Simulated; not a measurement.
One thermal frame of NiSi2 (fluorite type), cell Si64Ni32, begun in the crystal structure [in the run: it stayed crystalline; mean temperature 948 K (target 950 K); density 4.52 g/cm³, volume +7 % from the start crystal's], 950 K, computed (plane waves, PAW) at several levels on the same positions and k-sampling (one point, (1/4, 1/4, 1/4)); no spin polarisation or spin-orbit coupling.

The frame comes from MD with PBE. The base level is PBE (cutoff 420 eV), whose static pressure on this k-sampling is -0.6 GPa. On the run's last frame a denser k-mesh moved the forces by 0.050 eV/Å rms, the static pressure by -0.41 GPa and the free energy by -4 meV/atom, which is about how far such values are converged. That check is the base level's. Differences between levels on one k-sampling err less than the absolute values. Cutoffs of the other levels: 500 eV for r2SCAN, the files' default (420 eV for most) otherwise. Volume per atom 14.06 Å³.

| level | static pressure less the base's (GPa) | rms force change from the base (eV/Å) | cost |
|---|---|---|---|
| PBE | 0 | 0 | (base) |
| r2SCAN | [?] | 0.05 | (not compared) |

Complete the blanks.


- r2SCAN, static pressure less the base's (GPa): -4.6

The program is a first-principles code.
